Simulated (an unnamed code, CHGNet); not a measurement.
For WO₃ (P4/nmm, No. 129; high-temperature phase), the machine-learned potential CHGNet 0.3.0 (trained on PBE and PBE+U data) gives:

| Property | Value |
|---|---|
| equilibrium lattice constant a | 5.446 Å |
| c axis length | 3.903 Å |

Problem. What does LDA (PAW; the unnamed code) give for the same quantities?

Solution. 
- lattice constant a: 5.286 Å (decreases by 2.9 %)
- lattice parameter c: 3.880 Å (decreases by 0.6 %)

Changes are worked out from the printed values.

Unless a cell is named, each level is at its own relaxed cell (CHGNet 0.3.0 14.47, LDA 13.55 Å³/atom).

Levels without +SOC leave out spin–orbit coupling, which shifts energies and cells of such heavy elements.

The unnamed code's density-functional and Hartree–Fock values are scalar-relativistic unless marked +SOC, with PAW data made under PBE.
